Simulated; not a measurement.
The reference is PbTiO$_{3}$ in the cubic perovskite structure (space group Pm-3m, No. 221; a = 3.9195 Å). Axes: x, y, z lie along the cube axes.

The values are results of an electronic-structure code, PBEsol, PAW, cutoff 420 eV, without spin-orbit coupling, earlier PAW set, not measurements.

A first run, uniaxial strain ε_zz = −0.68 %, gives secant values C11 ≈ 330 GPa and C12 ≈ 130 GPa from its stress. A second run applies uniaxial stress, 5 GPa tension along x.

Question: What does linear elasticity predict for Young's modulus in the second run, and what does the run give?

Answer: Linear elasticity: (C11 − C12)(C11 + 2 C12)/(C11 + C12) = 260 GPa. The run gives 220 GPa; any difference comes from nonlinear terms at these strains and numerical noise.

Beyond what the load breaks, stability against distortions was not tested. All final runs are without spin polarisation. Many cubic perovskites are stable only at high temperature; tilts and polar distortions were not tested. This is not the structure that PbTiO3 has at room temperature and ambient pressure.
